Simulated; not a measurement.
NH2 on the 1x1 (0001) surface of corundum (cut with top plane Al), one in a 1x1 cell, started at the site 'top Al'

Host crystal: corundum, with a band gap (PBE, scalar-relativistic without spin-orbit coupling).

The numbers are results of r2SCAN, at the PBE geometry and the start's symmetry (plane waves to 500 eV, PAW), not measurements.

Set-up: 23 atoms, 6.7 Å thick at the start under the adsorbate (thin: gaps and levels are the slab's own); mesh 6x6x1; 0.01 eV smearing; dipole correction on; single point; no symmetry held, on the structure that PBE left; spin-polarised, ending with about 1.0 μB a cell, a value that depends on the mesh; orders that need a larger cell were not tried, no spin-orbit, no U, no dispersion correction. Its gap by band count is narrow, 0.04 eV on this mesh, and the smearing reaches across it. The program's check for a lower electronic state was not made. At the end it is bonded to Al. In PBE this state lies 0.03 eV over the lowest of the starts that converged ('hollow Al-O-O-O over O at depth 2.3 Å').

```yaml
adsorption energy against NH3(g) − ½ H2(g) at the same level: 1.16 eV
change_of_the_step_from_the_bottom_to_the_top_vacuum_level_against_the_clean_slab: -2.30 eV
height of the binding atom over the mean of the host atoms within 0.3 Å of the top one: 1.865 Å
nearest_host_atoms_of_the_binding_atom: Al at 1.87 Å, O at 2.94 Å, O at 2.95 Å
caution: the clean host was not checked against rearrangement in a larger or rattled cell
cost: roughly 16 core-minutes
```

A negative adsorption energy means that the adsorbate is more stable on the surface than in its reference.
